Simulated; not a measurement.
The reference is Gd in the hcp (Mg type) structure (space group P6_3/mmc, No. 194; a = 3.655 Å, c = 5.848 Å; ferromagnetic; relaxed with 0.1 eV smearing). Axes: x lies along a and z along c of the hexagonal cell.

Method: PBE (plane waves to 420 eV, PAW, spin-orbit coupling left out), earlier PAW set.

Now apply this change: the cell is compressed by 4.58 % along x with no lateral relaxation; the atoms relax in the strained cell.

**Question.** Predict the stress tensor and what it implies for the stiffness.

**Answer.** Stress of the strained cell less that of the base (GPa, compression positive):
```
    3.2     0.0     0.0
    0.0     0.9     0.0
    0.0     0.0     0.6
```

Then −Δσ_ii/ε with ε = -0.0458 gives secant stiffness values (nonlinear terms included at this strain): C11 ≈ 71 GPa, C12 ≈ 19 GPa and C13 ≈ 14 GPa.

As a check, the harmonic strain energy −½ V₀ Δσ:ε is 16 meV/atom; the computed energy rise is 15 meV/atom.

Other magnetic orders, which the real material may have, were not ruled out. The state of the 4f shell was not checked for lower solutions. No phonon test of stability was made.

The program is a first-principles code.
